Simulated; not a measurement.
The reference is SiC (space group Pnma, No. 62; a = 5.8755 Å, b = 3.1408 Å, c = 5.1969 Å).

(Cell as relaxed with PBE.)

Levels (PAW): PBE (420 eV, no spin-orbit coupling); PBEsol (420 eV, no SOC).

Each level relaxes its own structure.

```tsv
base	PBE	PBEsol
volume per atom	11.99 Å³	11.79 Å³
band gap	2.54 eV	2.49 eV
```

Now apply this change: a hydrostatic pressure of 0.7 GPa.

```json
[
 {"quantity": "smallest direct gap", "PBE": "3.06 eV", "PBEsol": "…"},
 {"quantity": "band gap", "PBE": "2.56 eV", "PBEsol": "…"},
 {"quantity": "volume per atom", "PBE": "11.93 Å³", "PBEsol": "…"},
 {"quantity": "valence-band top at Γ (three highest levels, from the VBM)", "PBE": "0.00, -0.15, -0.49 eV", "PBEsol": "…"},
 {"quantity": "hole mass (principal values)", "PBE": "0.65, 1.6, 2.6 mₑ", "PBEsol": "…"}
]
```

Q: What does PBEsol give?

A: 
- smallest direct gap, PBEsol: 3.03 eV
- band gap, PBEsol: 2.51 eV
- volume per atom, PBEsol: 11.73 Å³
- valence-band top at Γ (three highest levels, from the VBM), PBEsol: 0.00, -0.18, -0.48 eV
- hole mass (principal values), PBEsol: 0.59, 1.5, 2.2 mₑ

PBE's smallest direct gap lies 0.03 eV above PBEsol's; PBE's band gap lies 0.04 eV above PBEsol's; PBE's volume per atom lies 0.20 Å³ above PBEsol's (1.7 %). Neither level is exact; PBEsol is the comparison here, not a measurement.

Effective masses come from finite differences of ±0.01 Å⁻¹. One number stands for values within 4 % of each other. Relaxations keep the symmetry of their start, so a distortion to a lower symmetry or another phase is not found. SiC in this structure type is a model phase that may not exist. This is not the ambient-pressure structure of SiC.
